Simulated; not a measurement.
A run: SiC with a change (uniaxial strain ε_zz = +1.50 %); PBE (PAW, without spin-orbit coupling).

Input:

Input:
```yaml
crystal:
  lattice:
    - [0, 2.1898775114, 2.2227256741]
    - [2.1898775114, 0, 2.2227256741]
    - [2.1898775114, 2.1898775114, 0]
  atoms:
    - { symbol: Si, position: [0, 0, 0] }
    - { symbol: C, position: [0.25, 0.25, 0.25] }
basis: { ecutwfc: 420, ecutrho_ratio: 4, xc_grid: 2, fft_grid_basis: typed }
kpoints: { mp_grid: { grid: [13, 13, 13] } }
hamiltonian:
  xc: pbe
  dispersion: none
  pseudopotentials: { kind: paw }
scf: { occupations: { method: fermi_dirac, width: 0.05 }, convergence: { dr2_threshold: 0.0000000002 } }
relax: { f_tol: 0.005, max_steps: 50 }
output: { forces: true, stress: true }
checkpoint: { write: state.ck, write_every: 1000 }
```

Output (explanatory and most iteration lines left out):

```
Relaxation: its limit of steps is 50 (relax.max_steps)
Pseudopotential: Si, paw, valence charge 4
Pseudopotential: C, paw, valence charge 4
Crystal: 2 atoms, lattice volume = 21.318 Å³
Basis set: ecut = 420 eV, 411 PW (Γ), exchange–correlation on 48×48×48 points (8 copies of the dense FFT grid, shifted against one another)
Bands: 8, of which v1, the nominal top of the filled ones, is band 4 counted from 1 (3 counted from 0)
Symmetry: 8 space group operations
Space group: I-4m2 (ITA 119), of the structure as read, at distance tolerance 2.8e-5 Å
k-points: 196 of 2197 (time reversal used)
Functional: x = pbe(κ = 0.804, μ = 0.2195149727645171), c = pbe(β = 0.06672455060314922)
SCF iter   1: F=—  HF=-887.154786 eV  |F-HF|=—  |Δ(HF+E_count)|=         —  Δρ=2.54e-3  dr2=1.52e-3  ethr=1.77e-3  ⟨swp⟩=5.6  Hψ=12892  notcnv=0
SCF iter   2: F=—  HF=-887.154615 eV  |F-HF|=—  |Δ(HF+E_count)|=   1.71e-4  Δρ=9.63e-4  dr2=1.41e-4  ethr=1.90e-5  ⟨swp⟩=1.8  Hψ=3677  notcnv=0
SCF 1 converged in 6 iterations: F = -887.154638 eV  dr2 = 4.97e-11
relax step   1: F+E_penalty+E_count = -887.15463772 eV  Δ(F+E_penalty+E_count) = +0.000e0 eV  max|allowed force component| = 2.914e-16 eV/Å  Δτ_max = 0.0000 Å  (6 SCF iters, accepted)
SCF converged after 6 iterations
Free energy (F): -887.154638 eV
Internal energy: -887.154638 eV  (E = F + TS)
E sigma→0 (E₀):  -887.154638 eV
Fermi energy:    9.848426 eV
--- Forces (eV/Å), atoms counted from 1 ---
  atom   1  Si     0.00000000     0.00000000     0.00000000
  atom   2  C     -0.00000000     0.00000000    -0.00000000
--- Stress (GPa, compression-positive) ---
       -1.787360       0.000000      -0.000000
        0.000000      -1.787360       0.000000
       -0.000000       0.000000      -5.702295
  P = ⅓ Tr σ = -3.0923 GPa (-30.923 kbar)
--- Relaxed structure (1 steps of the walk, 1 accepted, 0 SCFs on fresh bases) ---
  atoms:
    - { symbol: Si, position: [0.0, 0.0, 0.0] }
    - { symbol: C, position: [0.24999999999999997, 0.24999999999999997, 0.25] }
```

Stability against distortions was not tested. The cell was made from SiC in the zinc blende structure (space group F-43m, No. 216) by this change: uniaxial strain ε_zz = +1.50 %.
